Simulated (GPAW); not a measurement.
σyy against uniaxial strain in zinc-blende BN (space group 216): C12 (GPAW, LDA)

```yaml
crystal:
  lattice:
    - [0.00000, 1.79058, 1.79058]
    - [1.76372, 0.00000, 1.79058]
    - [1.76372, 1.79058, 0.00000]
  atoms:
    - { symbol: B, position: [0.00000, 0.00000, 0.00000] }
    - { symbol: N, position: [0.75000, 0.75000, 0.75000] }
```

Computed with LDA (Perdew-Wang 92), GPAW PAW datasets LDA (gpaw-data 1.0.1) (plane waves; GPAW 25.7.0). Settings: mode = pw; ecut = 1040 eV; xc = LDA; kpts = 18 18 18; mesh shift (steps) = 0 0 0; occupations.name = fermi-dirac; occupations.width = 0.01 eV; nbands = -4; convergence.density = 1e-06 e/electron; convergence.energy = 1e-06 eV/electron; convergence.bands = -2; symmetry.symmorphic = false; symmetry.tolerance = 0.0005; maxiter = 150. The cell above is the first row's. The rows stretch one cube axis (x) by the strain ε and hold the other two. Stress is positive in tension. In all rows fractional positions and the k mesh are held.

```csv
ε (%),σyy (GPa)
-1.5,-2.94
-1.0,-1.86
-0.5,-0.83
0.0,0.16
0.5,1.10
1.0,1.99
1.5,2.84
2.0,?
```

The 7 complete rows are fitted with a parabola, σyy against ε. Least squares gives σyy = 0.159 + 1.9264·ε - 0.0929·ε². Residuals (row less fit): 0.000, 0.000, -0.003, 0.001, 0.001, -0.002, 0.000; standard error 0.002 (degrees of freedom: 4). The slope at ε = 0, 1.9264 GPa per cent, gives C12 ≈ 100 × 1.9264 = 193 GPa, for the static lattice.

Problem. Estimate the missing σyy (ε = 2.0); what did the run itself give?

Solution. σyy = 0.159 + 1.9264 × 2.0 - 0.0929 × 2.0² = 3.640 GPa. The calculation gives 3.65 GPa, 0.010 GPa above the prediction (0.2 % of the range of σyy in the table). The row lies outside the fitted rows, so this is an extrapolation.

Carrying the step between the two nearest rows on in a straight line would have given 3.69, off by 0.04; series whose last step already gives the withheld value aren't shown. The reference cell has the volume at which an earlier scan in this program and functional put its minimum by a fit. The runs keep the symmetry of the cell, so they don't test it for distortions. The unstrained cell stands at a pressure of -0.16 GPa, and the constants belong to that pressure. By symmetry this strain leaves no force on the atoms; the largest in the rows is 0.000 eV/Å. Cutoffs and mesh are single choices, not tested for convergence of this quantity. Series with a scatter that would blur these digits, or in which a gap closes, are not shown. Strain series were run only where this level's volume lies within 10 % of a first guess from the measured size.
